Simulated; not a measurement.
## PBE-D3(BJ) against r2SCAN+rVV10: BN, tensor shear ε_yz = +1.84 %

Base system: BN in the h-BN type structure (space group P6_3/mmc, No. 194; a = 2.506 Å, c = 6.615 Å; layered, stacked along the Cartesian z axis). Axes: x lies along a and z along c of the hexagonal cell.

(Cell as relaxed with PBE-D3(BJ).)

Levels (PAW): PBE-D3(BJ) (420 eV, without spin-orbit coupling); r2SCAN+rVV10 (500 eV, spin-orbit coupling left out).

Each level relaxes its own structure.

```tsv
base	PBE-D3(BJ)	r2SCAN+rVV10
volume per atom	9.00 Å³	8.83 Å³
lattice parameter a	2.506 Å	2.501 Å
band gap	4.24 eV	4.74 eV
```

The change: tensor shear ε_yz = +1.84 % (engineering shear γ = 0.0368), atoms relaxed at fixed cell.

```csv
quantity,PBE-D3(BJ),r2SCAN+rVV10
band gap,4.22 eV,4.72 eV
"pressure (mean of the normal stresses, compression positive)",-0.06 GPa,-0.05 GPa
shift of the gap caused by the change,-0.02 eV,-0.02 eV
smallest direct gap,4.47 eV,5.09 eV
```

PBE-D3(BJ)'s band gap lies 0.50 eV below r2SCAN+rVV10's; PBE-D3(BJ)'s smallest direct gap lies 0.62 eV below r2SCAN+rVV10's; the two agree on the shift of the gap caused by the change. Neither level is exact; r2SCAN+rVV10 is the comparison here, not a measurement.

The cells carry an imposed strain or load. Whether these cells are dynamically stable was not tested.
